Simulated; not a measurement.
Start from C in the graphite type structure (space group P6_3/mmc, No. 194; a = 2.465 Å, c = 6.729 Å; layered, stacked along the Cartesian z axis).

Structures relaxed with PBE-D3(BJ)/PAW, no SOC, earlier PAW set.

Base:

Simulated powder pattern, Cu Kα1, λ = 1.54056 Å (kinematic, ideal powder, no thermal factors, no anomalous dispersion; the 8 strongest lines at most, above 2 %, up to 2θ = 90°):

| 2θ (°) | I/Imax (%) | hkl |
|---|---|---|
| 26.47 | 100 | (002) |
| 42.30 | 3.5 | (100) |
| 44.49 | 17 | (101) |
| 50.60 | 3.5 | (102) |
| 54.50 | 6.9 | (004) |
| 59.75 | 5.4 | (103) |
| 77.36 | 5.8 | (110) |
| 83.46 | 9.4 | (112) |

One thing is altered: the cell is scaled by 1.0162 in all directions; the atoms relax in the strained cell.

Task: How do the reflections move or split?

Result: 
Simulated powder pattern, Cu Kα1, λ = 1.54056 Å (kinematic, ideal powder, no thermal factors, no anomalous dispersion; the 8 strongest lines at most, above 2 %, up to 2θ = 90°):

```
2θ (°)  d (Å)  I/Imax (%)    hkl
------  -----  ----------  -----
26.04   3.419         100  (002)
41.60   2.169         3.6  (100)
43.74   2.068          18  (101)
49.74   1.832         3.5  (102)
53.56   1.709         7.0  (004)
58.71   1.571         5.5  (103)
75.91   1.252         5.8  (110)
81.84   1.176         9.4  (112)
```

The indices refer to the base's conventional cell; one index is shown for lines that coincide.

Whether these cells are dynamically stable was not tested.
